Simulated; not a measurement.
## Sn: response to strain

Take Sn (space group I4_1/amd, No. 141; a = 5.886 Å, c = 3.184 Å) as the base. Axes: x, y, z lie along a, b, c of the conventional cell.

Strains are applied to the cell and any free atomic positions relax; under biaxial strain the out-of-plane vector relaxes too; under stress the whole cell relaxes.

Calculations: DFT with r2SCAN, PAW potentials and a 500 eV plane-wave cutoff, spin-orbit coupling left out.

Notes on the quantities. pressure: mean of the normal stresses, compression positive; energy relative to the base: free energy F.

```tsv
change	shortest interatomic distance	pressure	energy relative to the base
base	3.049 Å	0.0 GPa	0 meV/atom
biaxial strain +0.64 %, plane normal [001], relaxed out of plane	3.067 Å	-0.6 GPa	+1.1 meV/atom
isotropic strain −5.74 %	2.874 Å	14.8 GPa	+173 meV/atom
uniaxial strain ε_yy = +4.18 %	3.106 Å	-2.0 GPa	+13 meV/atom
uniaxial strain ε_zz = +0.59 %	3.050 Å	-0.3 GPa	+0.1 meV/atom
uniaxial stress, 8 GPa tension along x	3.212 Å	–	+89 meV/atom
```

A biaxial case was relaxed in a doubled cell and then solved in the primitive one. Without a gap, meshes like the base's 17×17×17 leave anisotropic stresses uncertain by several tenths of a GPa, and small strain energies with them. Under 8 GPa tension along x the crystal left the β-Sn structure: it relaxed to a Cmmm cell close to simple hexagonal, so that row shows a change of structure, not an elastic response. Stability under load was not tested beyond the relaxation.
